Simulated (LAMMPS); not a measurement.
One set-up with several potentials: Ni (fcc), a cell about 110 Å long along the (001) normal with half to two thirds of it melted and the whole then held at 1380 K and zero normal pressure.

Interatomic potentials used:
- EAM-type CuNi.eam.alloy: classical MD, pair style eam/alloy, file CuNi.eam.alloy (LAMMPS); Onat and Durukanoglu, J Phys Cond Matt, 26, 035404 (2014)
- EAM-type Ni.adp: classical MD, pair style adp, file Ni.adp (LAMMPS); Mishin et al, Acta Mater, 53, 4029 (2005)
- EAM-type universal-3 set of Foiles, Baskes and Daw: classical MD, pair style eam, the elements' _u3.eam files (universal-3 set of Foiles, Baskes and Daw) (LAMMPS); Foiles et al, Phys Rev B, 33, 7983 (1986)
- MEAM Ni.meam: classical MD, pair style meam, file Ni.meam (LAMMPS)
- MEAM library.meam-Ni: classical MD, pair style meam, file library.meam (library.meam-Ni) (LAMMPS); Baskes, Phys Rev B, 46, 2727-2742 (1992)

```csv
potential,speed,direction,rough cost (ms per atom and simulated ps)
EAM-type CuNi.eam.alloy,76 ± 3 m/s,the crystal grows,1 to 3
EAM-type Ni.adp,100 ± 3 m/s,the crystal grows,1 to 3
"EAM-type universal-3 set of Foiles, Baskes and Daw",110 ± 7 m/s,the crystal grows,1 to 3
MEAM Ni.meam,67 ± 2 m/s,the crystal grows,3 to 10
MEAM library.meam-Ni,50 ± 2 m/s,the crystal grows,3 to 10
```

Costs are rough: whole-run CPU time with set-up and analysis, from shared machines, in bands a factor of about three wide.

Caution: the potential MEAM library.meam-Ni is a first-neighbour MEAM set with a 4 Å cutoff, used here without a parameter file and away from the static properties it was fitted to.

Uncertainties are statistical and leave out the potential's own error.
